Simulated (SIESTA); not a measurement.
# Several settings converged on Y (P-3m1, 2 atoms in the cell)

```
CELL_PARAMETERS angstrom
      1.81953    -3.15151     0.00000
      1.81953     3.15151     0.00000
      0.00000     0.00000     5.71281
ATOMIC_POSITIONS crystal
  Y  0.33333 0.66667 0.25875
  Y  0.66667 0.33333 0.75000
```

Base method: SIESTA 5.4.2 with GGA PBE, numerical atomic orbitals DZP, PseudoDojo PBE standard norm-conserving potentials (rewritten from UPF to PSML).

Base settings: XC.functional = GGA; XC.authors = PBE; potentials = PseudoDojo PBE standard; PAO.BasisSize = DZP; PAO.EnergyShift = 0.01 Ry; MeshCutoff = 300 Ry; kgrid.MonkhorstPack = 10 10 6; OccupationFunction = MP; OccupationMPOrder = 0; ElectronicTemperature = 0.1 eV.

Core times come from one kind of shared machine, to one figure; runs under 30 s give none.

**Shifted k-point meshes**

Only quantities that move along the ladder and can be compared are tabulated.

| kgrid.MonkhorstPack | free energy less the last step's (meV/atom) | pressure (GPa) | largest difference of a force vector from the last step's (eV/Å) | core time / last (rough) |
|---|---|---|---|---|
| 2 2 1 shifted by 0.5 0.5 0.5 | 466.11 | 5.54 | 0.784 | – |
| 3 3 2 shifted by 0.5 0.5 0.5 | -7.96 | -0.78 | 0.123 | – |
| 4 4 3 shifted by 0.5 0.5 0.5 | 1.08 | -0.89 | 0.082 | 0.1 |
| 6 6 3 shifted by 0.5 0.5 0.5 | -2.51 | -0.78 | 0.011 | 0.1 |
| 7 7 4 shifted by 0.5 0.5 0.5 | 2.87 | -1.14 | 0.017 | – |
| 23 23 13 shifted by 0.5 0.5 0.5 | 0.00 | -1.04 | 0.000 | 1 |

Coarsest kgrid.MonkhorstPack that holds the free energy within 5 meV/atom: not settled: the last two steps still differ by 2.9 meV/atom, over half the tolerance, so the ladder does not show it.

Coarsest kgrid.MonkhorstPack that holds the pressure within 0.5 GPa of the last step, with all finer ones: 3 3 2 shifted by 0.5 0.5 0.5; the step before is off by 6.6 GPa.

Coarsest kgrid.MonkhorstPack that holds the forces within 0.02 eV/Å: not settled: the last two steps still differ by 0.017 eV/Å, over half the tolerance, so the ladder does not show it.

**The k-point mesh at a smearing width of 0.3 eV**

In this ladder: ElectronicTemperature = 0.3 eV.

Only quantities that move along the ladder and can be compared are tabulated.

| kgrid.MonkhorstPack | free energy less the last step's (meV/atom) | pressure (GPa) | largest difference of a force vector from the last step's (eV/Å) | core time / last (rough) |
|---|---|---|---|---|
| 4 4 2 | 21.55 | -0.39 | 0.048 | – |
| 7 7 4 | -1.36 | -0.89 | 0.000 | 0.2 |
| 9 9 5 | -0.22 | -0.93 | 0.000 | 0.2 |
| 14 14 8 | -0.02 | -0.92 | 0.000 | 0.3 |
| 20 20 11 | 0.00 | -0.92 | 0.000 | 1 |

Coarsest kgrid.MonkhorstPack that holds the pressure within 0.05 GPa of the last step, with all finer ones: 7 7 4, at about 0.2 of the last step's time; the step before is off by 0.53 GPa.

Coarsest kgrid.MonkhorstPack that holds the forces within 0.02 eV/Å of the last step, with all finer ones: 7 7 4, at about 0.2 of the last step's time; the step before is off by 0.048 eV/Å.

Coarsest kgrid.MonkhorstPack that holds the free energy within 5 meV/atom of the last step, with all finer ones: 7 7 4, at about 0.2 of the last step's time; the step before is off by 22 meV/atom.

On the base run: the starting cell has typed, rounded lattice constants, without a prior relaxation at this level. Its lattice was rescaled by up to half a per cent. One atom was moved a little off its site on purpose. Values carry the incompleteness of an atom-centred basis.
